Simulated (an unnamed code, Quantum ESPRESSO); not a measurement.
FeCo (Pm-3m, 2 atoms in the cell) computed with different codes at matched settings

Relaxation of cell and atoms.

```
CELL_PARAMETERS angstrom
      2.78679     0.00000     0.00000
      0.00000     2.78679     0.00000
      0.00000     0.00000     2.78679
ATOMIC_POSITIONS crystal
  Fe 0.00000 0.00000 0.00000
  Co 0.50000 0.50000 0.50000
```
Moments meant for the start (each program seeds them in its own way; μB, in the order of the atoms Fe Co): 4.0 3.0.

Shared settings, as the unnamed code writes them: kpoints.mp_grid.grid = 16 16 16; scf.occupations.method = gaussian; scf.occupations.width = 0.0037 Ry. Potentials and cutoffs stand in the table.

| code | model | final volume (Å³/atom) | size of the net moment (μB/cell) | cutoff |
|---|---|---|---|---|
| unnamed code | PBE, PAW files | 11.52 | 4.55 | default |
| Quantum ESPRESSO | PBE, PSlibrary PAW (PBE) pseudopotentials | 11.49 | 4.54 | 55 Ry |

On the unnamed code's run: the magnetic order is the one reached from the typed start; others were not searched systematically.

The spread over the programs that give each value: final volume within 0.03 Å³/atom.

The programs treat the finite-basis stress differently while the cell relaxes: the unnamed code adds an estimate of it.

The starting cell comes from a database of computed structures (which also holds hypothetical and non-ambient phases and stackings), without a prior relaxation at this level. Its lattice was rescaled by a random factor within 2.5 % of one.

Keys are those of the unnamed code.
